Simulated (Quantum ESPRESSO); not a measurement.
Input and output of a self-consistent single point for a (100) slab of CsBr (cut from a parent of space group no. 221; 4 atoms in the cell) (Quantum ESPRESSO).

Computed with PBE, PseudoDojo standard norm-conserving (PBE) pseudopotentials (plane waves; Quantum ESPRESSO).

```
CsBr
1.0
    4.32562     0.00000     0.00000
    0.00000     4.32562     0.00000
    0.00000     0.00000    16.48840
Cs Br
2 2
Cartesian
 -0.02492   0.06588   7.19242
  0.01950  -0.01413  11.50219
  2.20516   2.10323   5.00858
  2.12588   2.17064   9.27360
```

Reference input (self-consistent single point, DFT, PBE, plane waves, PseudoDojo standard norm-conserving (PBE) pseudopotentials): ecutwfc = 50 Ry; occupations = smearing; smearing = mp; degauss = 0.0147 Ry; mixing_mode = local-TF; potentials = {Cs: Cs.upf, Br: Br.upf}; K_POINTS = automatic 6 6 1 0 0 0; conv_thr = 1e-08 Ry; mixing_beta = 0.3. This run's input differs from it in these lines:

```diff
@@ -14,3 +14,3 @@
   smearing = 'mp'
-  degauss = 0.0147
+  degauss = 0.0073499
 /
```

The program printed (abridged):

```
     Self-consistent Calculation

     iteration #  1     ecut=    50.00 Ry     beta= 0.30

     total energy              =    -156.93787118 Ry
     estimated scf accuracy    <       0.41467255 Ry

     iteration #  2     ecut=    50.00 Ry     beta= 0.30

     negative rho (up, down):  3.477E-04 0.000E+00

     total energy              =    -156.82616255 Ry
     estimated scf accuracy    <       0.35703157 Ry

     iteration #  3     ecut=    50.00 Ry     beta= 0.30

     negative rho (up, down):  1.973E-03 0.000E+00

     total energy              =    -156.84514986 Ry
     estimated scf accuracy    <       0.16751756 Ry

   [... 22 blocks of this kind left out ...]

     iteration # 26     ecut=    50.00 Ry     beta= 0.30

     total energy              =    -156.81097706 Ry
     estimated scf accuracy    <       0.00000003 Ry

     iteration # 27     ecut=    50.00 Ry     beta= 0.30
     End of self-consistent calculation

     the Fermi energy is     0.7361 ev

!    total energy              =    -156.81097708 Ry
     estimated scf accuracy    <          2.1E-09 Ry
     smearing contrib. (-TS)   =      -0.00065762 Ry
     internal energy E=F+TS    =    -156.81031946 Ry

     convergence has been achieved in  27 iterations

     Forces acting on atoms (cartesian axes, Ry/au):

     atom    1 type  1   force =     0.00040142   -0.00252276   -0.04007569
     atom    2 type  1   force =    -0.00044679    0.00009452   -0.01897832
     atom    3 type  2   force =    -0.00080803    0.00138062    0.02079252
     atom    4 type  2   force =     0.00085341    0.00104763    0.03826149

     Total force =     0.062238     Total SCF correction =     0.000095

          total   stress  (Ry/bohr**3)                   (kbar)     P=       -0.17
   0.00003220  -0.00000056   0.00000146            4.74       -0.08        0.21
  -0.00000056   0.00003183  -0.00000038           -0.08        4.68       -0.06
   0.00000146  -0.00000038  -0.00006743            0.21       -0.06       -9.92

   JOB DONE.
```

The run converged in 27 iterations. Against the reference run the free energy goes up by 1.2 meV/atom and the largest force moves little (1.033 to 1.032 eV/Å).

The starting cell comes from a database of computed structures (which also holds hypothetical and non-ambient phases and stackings), without a prior relaxation at this level. The slab is cut from that crystal, and its faces are unrelaxed. Its atoms were displaced at random. Spin polarisation is off, though cut faces can carry moments; the slab shows no gap. The cut is polar, with one face of Cs and the other of Br, and no dipole correction was used. The missing gap comes from this polarity: bulk CsBr is a wide-gap insulator. Forces in this geometry exceed 1 eV/Å.

Cost on one core of a shared machine: roughly 2 min.
